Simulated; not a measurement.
**K2PtC2: response to strain**

The reference is K$_{2}$PtC$_{2}$ (space group P-3m1, No. 164; a cell from a computed database, its experimental status unchecked).

```xyz
5
Lattice="5.2104 0.0000 0.0000 -2.6052 4.5124 0.0000 0.0000 0.0000 5.2258" Properties=species:S:1:pos:R:3 pbc="T T T"
K      0.0000     3.0082     4.0456
K      2.6052     1.5041     1.1803
Pt     0.0000     0.0000     2.6129
C      0.0000     0.0000     4.5882
C      0.0000     0.0000     0.6376
```

Cartesian axes are those of the cell as printed.

Strains are applied to the cell and any free atomic positions relax; under biaxial strain the out-of-plane vector relaxes too.

All numbers come from PBE/PAW, no SOC, earlier PAW set.

Notes on the quantities. energy relative to the base: free energy F.

```tsv
biaxial strain, plane normal [001], relaxed out of plane (%)	energy relative to the base (meV/atom)
-4.62	19.9
-2.29	4.6
-1.77	?
-1.53	2.0
0	0.0
```

Problem. Fit ΔE = Aε² + Bε³ (ε in %) to the rows shown and predict the withheld row.

Solution. Least squares on the printed values gives A = 0.821 and B = -0.024 meV/atom (largest residual 0.0 meV/atom); this predicts 2.7 meV/atom, and the run gives 2.7 meV/atom, in agreement.

No phonon test of stability was made.
